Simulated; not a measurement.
CsCl-type AuZn (cubic form, which distorts at low temperature) was calculated with PBEsol (plane waves, PAW).

Settings: plane-wave cutoff 520 eV, 20×20×20 k mesh, Fermi–Dirac smearing of a width set by the program, scalar-relativistic PAW data made under PBE.

Computed at the level's own relaxed cell.

### Question
What does this level give for the Voigt–Reuss–Hill shear modulus (Hill average), Voigt–Reuss–Hill bulk modulus, elastic constant C11, elastic constant C12 and elastic constant C44?

### Answer

* **Voigt–Reuss–Hill shear modulus (Hill average)**: 20.9 GPa
* **Voigt–Reuss–Hill bulk modulus**: 142 GPa
* **elastic constant C11**: 146 GPa
* **elastic constant C12**: 140 GPa
* **elastic constant C44**: 56.1 GPa

Note: symmetry holds this phase in the static calculation, where it need not be a minimum.

Elastic constants are with the ions relaxed.

Spin–orbit coupling is not included; it can shift volumes and moduli of such heavy elements.

It cost very roughly 5 core-minutes of CPU time.
